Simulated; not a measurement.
## By hand: formation energy of IrB2 (P6/mmm) from the elements

Consider the formation energy of IrB2 (P6/mmm) from the elements. Reaction: 2 B (R-3m) + Ir (fcc) → IrB2 (P6/mmm). The sign is products less reactants. The value is per atom of the solid.

IrB2 (P6/mmm), 3 atoms in the cell; this is a structure built by hand that this text hasn't matched to a measured one; spin state with PBE: run without spin. Conventional cell: a = 3.106 Å, b = 3.106 Å, c = 3.242 Å, α = 90.00°, β = 90.00°, γ = 120.00°.

Setting: static, neutral cells (PAW) whose structures rest at the PBE level. The program runs with its default PAW set. Other levels take these structures. The lattices are those relaxed with PBE, so at other levels the solids can be strained, which adds to the spread. A dispersion term (D3(BJ), or D4 for r2SCAN) was computed beside these levels and is taken off wherever the name lacks it. The runs are scalar-relativistic, without spin-orbit coupling.

Total energies of the cells in eV, at zero smearing width. They compare only within one column; the weights balance every element.

```
cell           atoms  weight           PBE        PBEsol
-------------  -----  ------  ------------  ------------
IrB2 (P6/mmm)      3      +6  -12245.61654  -12102.89773
B (R-3m)          12      −1   -1870.97243   -1832.00846
Ir (fcc)           1      −6  -11935.31051  -11799.01865
```

PBE: 6 × (-12245.61654) − (-1870.97243) − 6 × (-11935.31051) = 9.136 eV; dividing by 18 atoms gives 0.51 eV/atom.

PBEsol: 6 × (-12102.89773) − (-1832.00846) − 6 × (-11799.01865) = 8.734 eV; dividing by 18 atoms gives 0.49 eV/atom.

What follows from the PBE value: A formula unit of IrB2 has 3 atoms, so it forms with 0.5076 × 3 = 1.523 eV, or 146.9 kJ/mol at 96.485 kJ/mol per eV.
